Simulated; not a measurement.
Defect: S vacancy in CaS (Fm-3m), neutral cell. Computed with PBE, PAW (plane waves to 420 eV).

Cell of 64 host sites held at the relaxed PBE lattice; the Γ point alone; Fermi-Dirac width 0.01 eV, spin-restricted; finite-size errors left in. Static, classical nuclei. The charge state is imposed; whether it is stable for some Fermi level was not computed. Forms of the defect that were not tried may lie lower.

Barriers: single points on a 2×2×2 k-point mesh shifted by half a step at the bands' geometries (they differ from the bands' own by up to 0.33 eV, and are uncertain by about as much).

The step: one S atom jumps into the vacancy from a nearby S site. Atoms about the jump, Cartesian Å from the middle of the jump, before and after:

```tsv
atom	x0	y0	z0	x1	y1	z1
S1	0.00	-1.42	-1.42	0.00	1.42	1.42
Ca2	0.00	1.43	-1.43	0.00	1.43	-1.43
Ca3	0.00	-1.43	1.43	0.00	-1.43	1.43
```

Task: Predict the transition state.

Result: 
| atom | x | y | z |
|---|---|---|---|
| S1 | -0.08 | 0.00 | 0.00 |
| Ca2 | 0.01 | 1.76 | -1.76 |
| Ca3 | 0.01 | -1.75 | 1.75 |
It lies 3.01 eV above the start and 3.01 eV above the end. The program found a first-order saddle point. Symmetry-equivalent saddle points exist between the same ends.
